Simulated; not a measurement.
## Response to strain in Al2Au

Consider Al₂Au (space group Fm-3m, No. 225; relaxed with 0.1 eV smearing).

```
Al2Au
1.0
    0.00000     3.03053     3.03053
    3.03053     0.00000     3.03053
    3.03053     3.03053     0.00000
Al Au
2 1
Direct
  0.25000   0.25000   0.25000
  0.75000   0.75000   0.75000
  0.00000   0.00000   0.00000
```

Cartesian axes are those of the cell as printed.

Strains are applied to the cell and any free atomic positions relax; under biaxial strain the out-of-plane vector relaxes too.

Level of theory: Kohn–Sham DFT with the PBE functional, run with PAW and 420 eV plane waves, no SOC.

Notes on the quantities. energy relative to the base: free energy F; pressure: mean of the normal stresses, compression positive.

```csv
variant,energy relative to the base,pressure,ratio −ε⊥/ε∥
base,0 meV/atom,0.0 GPa,–
"biaxial strain −1.67 %, plane normal [111], relaxed out of plane",+5.9 meV/atom,2.1 GPa,0.90
"biaxial strain −1.25 %, plane normal [111], relaxed out of plane",+3.3 meV/atom,1.5 GPa,0.88
"biaxial strain −0.83 %, plane normal [111], relaxed out of plane",+1.5 meV/atom,1.0 GPa,0.86
"biaxial strain −0.42 %, plane normal [111], relaxed out of plane",+0.4 meV/atom,0.5 GPa,–
"biaxial strain +0.42 %, plane normal [111], relaxed out of plane",+0.4 meV/atom,-0.5 GPa,–
"biaxial strain +0.83 %, plane normal [111], relaxed out of plane",+1.4 meV/atom,-1.0 GPa,0.81
"biaxial strain +1.25 %, plane normal [111], relaxed out of plane",+3.3 meV/atom,-1.5 GPa,0.80
"biaxial strain +1.67 %, plane normal [111], relaxed out of plane",+5.8 meV/atom,-2.0 GPa,0.78
"biaxial strain +2.08 %, plane normal [111], relaxed out of plane",+9.0 meV/atom,-2.5 GPa,0.77
```

No phonon test of stability was made.
